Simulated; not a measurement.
Input:

```
CELL_PARAMETERS angstrom
      2.87862     0.00000     0.00000
     -1.43931     2.53092     0.00000
      0.00000     0.00000     2.84619
ATOMIC_POSITIONS crystal
  W  0.00050 0.00100 0.00000
  C  0.33283 0.66567 0.50000
```

No spin polarisation.

Computed with PBE/PAW, no SOC. k-mesh 23×23×20 (Γ-centred); smearing 0.1 eV (Fermi–Dirac).

Q: What is the computed band gap?

A: Zero.

Q: What is the computed pressure (mean of the normal stresses, compression positive)?

A: 5.7 GPa.

The cells carry an imposed strain or load. Stability against distortions was not tested. The final runs are not spin-polarised. The cell was made from WC (space group P-6m2, No. 187) by this change: uniaxial strain ε_xx = −1.50 %.
